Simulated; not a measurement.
**TiS₂ (P-3m1, No. 164; start COD 1537865): band gap by level of theory**

No measured value is used here.

```csv
level (code),value (eV),cell (Å³/atom)
PBE,0.00,19.14
PBEsol,0.00,18.28
HSE06,(withheld),19.14
```

Question: Some entries are withheld; supply them.

Answer: 
- HSE06, value (eV): 0.60 (indirect)

Computed values are for a static lattice. A gap of zero means that the bands touch or overlap; how far they overlap is not shown.  PBEsol: the relaxation could not lower the start's symmetry, so the cell can be a saddle point above a distorted one. HSE06: PBE has no gap here, and a hybrid on a coarse mesh can open a false one. HSE06: the gap is read on the k mesh or supercell of the run alone and can be too large. Values are at a fixed cell, not relaxed at this level and not confirmed as the measured one; PBEsol at the level's own relaxed cell. Cutoffs and k meshes differ between the levels. The program's density-functional and Hartree–Fock values are scalar-relativistic unless marked +SOC, with PAW data made under PBE.
